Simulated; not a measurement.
Start from SiC in the wurtzite structure (space group P6_3mc, No. 186; a = 3.056 Å, c = 5.016 Å). Axes: x lies along a and z along c of the hexagonal cell.

All numbers come from LDA/PAW, no SOC.

One thing is altered: uniaxial strain ε_xx = +0.60 %, all other strain components held at zero; the atoms relax in the strained cell.

Q: How does this affect the energy relative to the base?

A: The energy grows by 0.6 meV/atom.

Q: Estimate the effect on the hole mass.

A: Without strain, two bands meet at the valence-band top at Γ, with hole masses of 2.6 and 0.33 mₑ along x and likewise along y. The strain splits them, and the band left on top has 2.3 mₑ along x, 0.34 mₑ along y, 1.6 mₑ along z.

The levels and masses belong to the bands next to the band gap. Masses are band curvatures over ±0.01 Å⁻¹ around the edge. Stability against distortions was not tested.
